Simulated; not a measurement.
The reference is Cd in the hcp (Mg type) structure (space group P6_3/mmc, No. 194; a = 3.029 Å, c = 5.759 Å; relaxed with 0.1 eV smearing). Axes: x lies along a and z along c of the hexagonal cell.

Computed with PBE, without spin-orbit coupling.

Before the change:

The pressure comes out as 0.0 GPa.

Now apply this change: the cell is stretched by 3.00 % along x with no lateral relaxation; the atoms relax in the strained cell.

Question: Predict the new energy relative to the base.

Answer: The energy increases by 4.1 meV/atom.

Question: What does the calculation give for the pressure after the change?

Answer: The pressure (mean of the normal stresses, compression positive) goes from zero to -1.2 GPa.

Question: What does the calculation give for the largest internal atomic displacement after the change?

Answer: The largest internal atomic displacement is 0.042 Å.

Stability against distortions was not tested.
